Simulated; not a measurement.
Start from KTaO3 in the cubic perovskite structure (space group Pm-3m, No. 221; a = 4.0244 Å). Axes: x, y, z lie along the cube axes.

It is then changed as follows: tensor shear ε_xy = +3.60 % (engineering shear γ = 0.0720); the atoms relax in the strained cell.

Levels (PAW): PBE (420 eV, scalar-relativistic without spin-orbit coupling); r2SCAN (500 eV, no spin-orbit coupling); HSE06 (420 eV, without spin-orbit coupling); PBE+SOC (420 eV, with spin-orbit coupling).

At the geometry relaxed with PBE, these levels gave the following band gaps, in shuffled order: (a) 1.86 eV, (b) 3.31 eV, (c) 1.98 eV, (d) 2.37 eV.

Match each gap to its level.

(a) PBE+SOC; (b) HSE06; (c) PBE; (d) r2SCAN.

Single points use the geometry relaxed with PBE. HSE06 was sampled on its mesh, a few special points and the semilocal edge points, so its gap is an upper bound. Differences between runs with and without spin-orbit coupling are approximate. With Ta present, leaving out spin-orbit coupling can change the band edges. Whether these cells are dynamically stable was not tested.
